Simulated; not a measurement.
Consider AlN in the zinc blende structure (space group F-43m, No. 216; a = 4.403 Å). Axes: x, y, z lie along the cube axes.

Level of theory: PBE/PAW, scalar-relativistic without spin-orbit coupling.

Base values:

The smallest direct gap is 3.98 eV, the volume per atom is 10.67 Å³ and the valley order is X along ⟨100⟩ 3.31 eV; Γ 3.98 eV.

Now apply this change: biaxial strain −1.00 %, plane normal [001], relaxed out of plane (Cartesian); in-plane vectors clamped, the third vector and the atoms free.

**Question.** What does the calculation give for the smallest direct gap, volume per atom and valley order after the change?

**Answer.** The smallest direct gap goes up by 0.05 eV (3.98 eV → 4.03 eV); the volume per atom drops by 0.10 Å³ (10.67 Å³ → 10.57 Å³); the valley order (the lowest conduction-band minima on the path, energy above the VBM, named in the base's zone) goes from X along ⟨100⟩ 3.31 eV; Γ 3.98 eV to X along [010] 3.26 eV; X along [001] 3.35 eV; Γ 4.03 eV.

Stability against distortions was not tested. This is not the structure that AlN has at room temperature and ambient pressure.
